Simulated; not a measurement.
## CoPS$_{3}$ (space group C2/m, No. 12; ferromagnetic; a cell from a computed database, its experimental status unchecked; layered, stacked along the Cartesian z axis)

```xyz
10
Lattice="2.8688 -4.9746 0.0000 2.8688 4.9746 0.0000 -1.9300 0.0000 6.1991" Properties=species:S:1:pos:R:3 pbc="T T T"
Co     1.9038     1.6587     3.0995
Co     1.9038    -1.6587     3.0995
P     -0.9560     0.0000     4.1795
P      4.7637     0.0000     2.0196
S      0.0485     1.7447     4.5565
S      3.7592    -1.7447     1.6425
S      3.7592     1.7447     1.6425
S      0.0485    -1.7447     4.5565
S      1.0401     0.0000     1.6344
S      2.7676     0.0000     4.5647
```

Method: r2SCAN+rVV10, PAW, 500 eV (no spin-orbit coupling). k-mesh 9×9×7 (Γ-centred); smearing 0.05 eV (Fermi–Dirac).

```json
{
 "volume_per_atom": "17.69 Å³",
 "density": "3.49 g/cm³",
 "band_gap": "zero",
 "magnetic_state": "ferromagnetic",
 "total_energy": "-1721.350 eV/atom (σ→0; compares only within this code and set-up)"
}
```

The magnetic state is the one reached from the starting moments; the real material's order can differ, and small cells can't hold many antiferromagnetic ones. Stability against distortions was not tested.
